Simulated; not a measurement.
Base system: TaC in the rock salt structure (space group Fm-3m, No. 225; relaxed with 0.1 eV smearing).

```
CELL_PARAMETERS angstrom
      0.00000     2.23115     2.23115
      2.23115     0.00000     2.23115
      2.23115     2.23115     0.00000
ATOMIC_POSITIONS crystal
  C  0.00000 0.00000 0.00000
  Ta 0.50000 0.50000 0.50000
```

Cartesian axes are those of the cell as printed.

Method: r2SCAN/PAW, scalar-relativistic without spin-orbit coupling.

Before the change:

The volume per atom comes out as 11.11 Å³.

One thing is altered: uniaxial stress, 2 GPa tension along z; all other stress components relax to zero.

**Question.** Estimate the effect on the secant Young's modulus along z.

**Answer.** The secant Young's modulus along z comes out as 700 GPa.

**Question.** Predict the new volume per atom.

**Answer.** The volume per atom goes up by 0.02 Å³ (11.11 Å³ → 11.13 Å³).

**Question.** Estimate the effect on the mean lateral Poisson ratio.

**Answer.** The mean lateral Poisson ratio amounts to 0.15.

Load acts through the strain it causes; cell and atoms are relaxed under it. Stability under load was not tested beyond the relaxation. The final runs are not spin-polarised. An odd electron count without spin: TaC.
